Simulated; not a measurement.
A 120-atom cell of N on the O site in corundum, charge +1, off equilibrium (a step of a relaxation). The numbers are results of PBE, PAW (plane waves to 420 eV), not measurements. 2×2×2 Γ-centred k-points, no spin polarisation. The relaxation began from the geometry relaxed at the charge before, with small random moves.

```
120
Lattice="9.618 0.000 0.000 -4.809 8.329 0.000 0.000 0.000 13.125" Properties=species:S:1:pos:R:3 pbc="T T T"
Al    -0.063    -0.071     1.932
Al     0.091     0.006     4.637
Al     0.005     0.005     8.504
Al    -0.003    -0.007    11.180
Al    -0.034     2.766     0.251
Al     0.024     2.830     4.152
Al     0.016     2.805     6.818
Al     0.001     2.775    10.698
Al     2.408     1.381     2.473
Al     2.423     1.396     6.327
Al     2.408     1.391     9.001
Al     2.413     1.382    12.881
N     -0.765     1.305     3.264
O     -1.662     2.892     9.840
O     -0.734     1.500    12.033
O     -1.479     2.778     5.468
O      1.504    -0.007     3.285
O      0.743     1.273     9.848
O      0.776     1.520     5.479
O     -0.740     4.045    12.032
O      1.677     0.115     7.662
O      0.871     1.393     1.161
O      1.472     2.765    12.036
O      0.740     4.060     5.500
O      3.120     0.113     1.089
O      1.683     2.669     7.668
O      3.338    -0.003     9.846
O      1.686     2.899     3.282
O      3.887     1.392     7.656
O      3.129     2.652     1.094
Al    -2.391     4.191     1.919
Al    -2.429     4.178     4.608
Al    -2.403     4.170     8.505
Al    -2.404     4.165    11.176
Al    -2.416     6.938     0.240
Al    -2.382     6.925     4.135
Al    -2.394     6.946     6.811
Al    -2.405     6.943    10.685
Al     0.000     5.552     2.435
Al     0.008     5.565     6.320
Al     0.004     5.553     8.996
Al    -0.007     5.549    12.868
O     -3.138     5.435     3.288
O     -4.073     7.051     9.842
O     -3.145     5.663    12.027
O     -3.841     6.947     5.468
O     -0.928     4.186     3.266
O     -1.669     5.440     9.842
O     -1.657     5.666     5.471
O     -3.152     8.217    12.043
O     -0.732     4.285     7.663
O     -1.474     5.550     1.085
O     -0.938     6.940    12.028
O     -1.653     8.220     5.476
O      0.735     4.256     1.093
O     -0.727     6.832     7.652
O      0.935     4.160     9.852
O     -0.726     7.060     3.278
O      1.482     5.552     7.659
O      0.729     6.819     1.089
Al     4.797    -0.006     1.927
Al     4.816     0.001     4.628
Al     4.821     0.002     8.496
Al     4.804     0.000    11.173
Al     4.796     2.768     0.236
Al     4.807     2.776     4.128
Al     4.818     2.777     6.806
Al     4.814     2.775    10.683
Al     7.171     1.427     2.421
Al     7.209     1.394     6.288
Al     7.228     1.392     8.986
Al     7.189     1.386    12.869
O      4.072     1.273     3.281
O      3.142     2.887     9.846
O      4.070     1.499    12.024
O      3.349     2.781     5.473
O      6.288     0.007     3.256
O      5.552     1.272     9.833
O      5.558     1.515     5.482
O      4.074     4.045    12.030
O      6.487     0.112     7.644
O      5.709     1.386     1.062
O      6.280     2.774    12.021
O      5.544     4.056     5.465
O      7.931     0.072     1.056
O      6.484     2.668     7.653
O      8.151     0.000     9.834
O      6.451     2.890     3.276
O      8.696     1.391     7.654
O      7.934     2.645     1.067
Al     2.390     4.159     1.936
Al     2.423     4.172     4.627
Al     2.412     4.170     8.508
Al     2.404     4.156    11.182
Al     2.396     6.923     0.233
Al     2.431     6.927     4.106
Al     2.406     6.941     6.806
Al     2.405     6.938    10.681
Al     4.810     5.528     2.431
Al     4.818     5.557     6.320
Al     4.809     5.551     8.995
Al     4.809     5.543    12.872
O      1.669     5.437     3.285
O      0.740     7.048     9.834
O      1.664     5.660    12.029
O      0.949     6.951     5.468
O      3.872     4.160     3.281
O      3.145     5.437     9.841
O      3.155     5.687     5.460
O      1.661     8.211    12.015
O      4.078     4.277     7.657
O      3.328     5.540     1.089
O      3.874     6.934    12.022
O      3.162     8.262     5.417
O      5.540     4.268     1.088
O      4.079     6.839     7.638
O      5.742     4.162     9.839
O      4.091     7.006     3.266
O      6.288     5.554     7.655
O      5.552     6.795     1.084
```

Which atoms (counted from 1) feel the largest forces, and how much energy is released by the end of this relaxation?


| atom | Fx | Fy | Fz | size (eV/Å) |
|---|---|---|---|---|
| Al69 | -0.57 | -0.27 | -0.63 | 0.89 |
| O114 | 0.47 | 0.00 | -0.59 | 0.75 |
| Al70 | 0.16 | 0.19 | 0.70 | 0.74 |
| Al1 | 0.46 | -0.41 | -0.21 | 0.65 |
Relaxation lowers the energy by 0.65 eV.
